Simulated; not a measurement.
Start from PbS in the rock salt structure (space group Fm-3m, No. 225; a = 6.009 Å).

The change: a hydrostatic pressure of 9 GPa.

Levels (PAW): PBE (420 eV, spin-orbit coupling left out); PBE+SOC (420 eV, noncollinear with spin-orbit coupling).

The geometry is relaxed with PBE.

| Item | Result |
|---|---|
| PBE band gap | zero |
| PBE pressure | 9.0 GPa |

Question: How does going to PBE+SOC change the band gap and pressure?

Answer: The band gap goes from zero to 0.42 eV; the pressure falls by 0.7 GPa (9.0 GPa → 8.3 GPa).

Single points use the geometry relaxed with PBE. The spin-orbit shifts are approximate. With Pb present, leaving out spin-orbit coupling can change the band edges. Load acts through the strain it causes; cell and atoms are relaxed under it. Stability against distortions was not tested. No other phases were tried under pressure: the rock salt structure is kept at 9 GPa, though real PbS turns orthorhombic at a lower pressure. The runs without spin-orbit coupling are not spin-polarised. Gaps under 0.05 eV, about the width of the smearing, are given as zero. The zero or small gap of PbS under pressure 9 GPa can change with the level of theory.
